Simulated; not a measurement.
# Response to strain in Al

The reference is Al in the fcc (Cu type) structure (space group Fm-3m, No. 225; a = 3.994 Å; relaxed with 0.1 eV smearing).

Strains are applied to the cell and any free atomic positions relax.

Level of theory: Kohn–Sham DFT with the r2SCAN functional, run with PAW and 500 eV plane waves, without spin-orbit coupling.

Candidates:
(a) isotropic strain −1.00 %
(b) isotropic strain −3.00 %
(c) isotropic strain −2.00 %
(d) isotropic strain −2.50 %

Notes on the quantities. energy relative to the base: free energy F.

### Question
Order them by energy relative to the base, lowest first.

### Answer
(a) isotropic strain −1.00 % (+4.3 meV/atom), (c) isotropic strain −2.00 % (+18 meV/atom), (d) isotropic strain −2.50 % (+28 meV/atom), (b) isotropic strain −3.00 % (+41 meV/atom)

Whether these cells are dynamically stable was not tested.
